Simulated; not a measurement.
This concerns the energy of the reaction as written. Reaction: 2 Se (P3₁21) + Pt (fcc) → cell A. A negative value means that the right-hand side lies lower.

Cell A: a layer of PtSe2 (CdI2 type, P-3m1), 3 atoms, hexagonal cell of 3.77 Å (12.3 Å²), symmetry P-3m1, 2.6 Å thick under 16 Å of vacuum, in-plane vectors held at the crystal's; planes from bottom to top: Se | Pt | Se; all atoms within 0.5 Å of the crystal's sites, so no reconstruction; spin state with PBE: run without spin, k-point mesh 9×9×1.
```xyz
3
Lattice="3.7712 0.0000 0.0000 -1.8856 3.2660 0.0000 0.0000 0.0000 18.1752" Properties=species:S:1:pos:R:3 pbc="T T T"
Se     1.8856     1.0887     7.7984
Pt     0.0000     0.0000     9.0876
Se     0.0000     2.1773    10.3768
```

Reference: Se (P3₁21), 3 atoms in the cell, k-point mesh 12×12×8 on the run's own vectors. Conventional cell: a = b = 4.0658 Å, c = 5.1310 Å, α = β = 90.00°, γ = 120.00°.

Reference: Pt (fcc, Fm-3m), 1 atom in the cell, k-point mesh 26×26×26 on the run's own vectors. Conventional cell: a = b = c = 3.930 Å, α = β = γ = 90.00°.

All numbers come from an electronic-structure code, plane waves with PAW, the program's default PAW set, cutoff 420 eV, 500 eV for r2SCAN. The structures are at rest with PBE+D3(BJ), within the held lattices; other levels are single points on them. HSE06 runs on coarser k-point meshes, mended by the PBE difference between the two meshes. Some cells are metallic or hold partly filled levels, where a hybrid on a coarse mesh is less sure. Neutral cells; Fermi-Dirac smearing of at most 0.10 eV in the solids, energies taken to zero width. The lattices are those relaxed with PBE+D3(BJ), so at other levels the solids can be strained, which adds to the spread. A dispersion term (D3(BJ), or D4 for r2SCAN) was computed beside these levels and is taken off wherever the name lacks it. No zero-point or thermal terms. The runs are scalar-relativistic, without spin-orbit coupling.

**Question.** Estimate the value that PBE returns for this input.

**Answer.** -1.25 eV, for 2 Se (P3₁21) + Pt (fcc) → cell A.

**Question.** List the value at the remaining levels and say how far they part.

**Answer.** 
| Method | value (eV) | less PBE |
|---|---|---|
| PBE+D3(BJ) | -0.64 | 0.61 |
| r2SCAN | -1.37 | -0.12 |
| r2SCAN+D4 | -1.13 | 0.12 |
| HSE06 | -1.61 | -0.36 |

The levels span 0.97 eV, from HSE06 (-1.61) to PBE+D3(BJ) (-0.64).
